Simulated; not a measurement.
Consider a periodic stack without vacuum, alpha quartz (0 0 1) on corundum (0 0 1) (film strained to the substrate, faces as cut): substrate slab Al12O18, film Si6O12, surface cells [[1, 0], [0, 1]] and [[1, 0], [0, 1]], film strained by -4.2 and -4.2 %, faces Al/Al and O/O as cut (like faces can put a slab off its formula). Its start:

```
CELL_PARAMETERS angstrom
      4.80875     0.00000     0.01986
     -2.40438     4.16450    -0.05472
      2.31615    -2.02707    27.21003
ATOMIC_POSITIONS crystal
  Al 0.97873 0.00486 0.10481
  Al 0.65993 0.30129 0.04494
  Al 0.31449 0.66550 0.09483
  Al 0.62867 0.37821 0.17315
  O  0.66501 0.97101 0.06378
  O  0.30334 0.30581 0.06298
  O  0.61395 0.69836 0.14364
  O  0.29813 0.00195 0.14346
  O  0.99573 0.38501 0.14355
  O  0.99930 0.66651 0.06238
  Al 0.60375 0.43577 0.27280
  Al 0.29009 0.72279 0.19192
  Al 0.94191 0.09163 0.25401
  Al 0.25538 0.80413 0.33551
  O  0.31010 0.41001 0.22453
  O  0.92298 0.71367 0.22453
  O  0.23564 0.11978 0.30466
  O  0.92984 0.42691 0.30469
  O  0.62255 0.81389 0.30469
  O  0.61374 0.10124 0.22440
  Al 0.23352 0.85917 0.43306
  Al 0.91797 0.14727 0.35300
  Al 0.56924 0.51994 0.42257
  Al 0.89169 0.21624 0.47425
  O  0.93378 0.83292 0.38565
  O  0.55503 0.14360 0.38562
  O  0.88390 0.55865 0.46544
  O  0.54745 0.85482 0.46456
  O  0.25035 0.21973 0.46567
  O  0.24298 0.52061 0.38571
  Si 0.05372 0.82974 0.61765
  Si 0.39518 0.03516 0.73466
  Si 0.37979 0.47725 0.66736
  O  0.28909 0.77570 0.58245
  O  0.44655 0.37208 0.71845
  O  0.68837 0.56756 0.63141
  O  0.72316 0.08527 0.75583
  O  0.28745 0.76844 0.68489
  O  0.07493 0.16647 0.64208
  Si 0.84756 0.99361 0.80168
  Si 0.40753 0.15790 0.93751
  Si 0.29638 0.56580 0.87116
  O  0.12437 0.90878 0.77929
  O  0.40007 0.44864 0.91596
  O  0.57096 0.67875 0.82736
  O  0.65029 0.21954 0.97622
  O  0.23674 0.85679 0.89676
  O  0.96838 0.28515 0.84583
```

The start was prepared with a machine-learned potential, and the result is one local minimum, with the in-plane cell held and forces under 0.04 eV/Å; the film can end far from its bulk form.

Calculation: PBE (plane waves to 420 eV, PAW). No spin–orbit coupling; the runs are not spin-polarised; PBE gaps are too small against experiment. Its k-point mesh 6×6×1, Fermi–Dirac width 0.05 eV.

**Question.** Predict the relaxed interface.

**Answer.** 
* **interface area**: 20.0 Å²
* **period**: 24.57 Å
* **gaps between the outermost planes at the two interfaces**: 1.52 and 1.68 Å
* **Al–O contacts across the interfaces within 1.22 times the sum of covalent radii**: 2, mean 1.73 Å
* **O–Si contacts across the interfaces within 1.22 times the sum of covalent radii**: 2, mean 1.78 Å
* **Al–Si contacts across the interfaces within 1.22 times the sum of covalent radii**: 1, mean 2.50 Å
